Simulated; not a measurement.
For antifluorite Na2O, PBE (PAW) gives:

- equilibrium lattice constant a: 5.591 Å
- bulk modulus: 45.4 GPa
- band gap at the measured cell: 1.98 eV

### Question
What does B3LYP (VWN-RPA form) (plane waves, PAW) give for the same quantities?

### Answer

- lattice constant a: 5.529 Å (decreases by 1.1 %)
- bulk modulus: 50.9 GPa (increases by 12 %)
- band gap at the measured cell: 3.81 eV (rises by 1.83 eV)

For comparison: lattice constant a 5.55 Å (measured, room temperature, no zero-point or thermal correction; as tabulated in Shukla et al. (1998), arXiv:cond-mat/9803380).

Changes are worked out from the printed values.

Unless a cell is named, each level is at its own relaxed cell (PBE 14.56, B3LYP (VWN-RPA form) 14.08 Å³/atom).

Density-functional gaps are differences of (generalised) Kohn–Sham levels.

The program's density-functional and Hartree–Fock values are scalar-relativistic unless marked +SOC, with PAW data made under PBE.
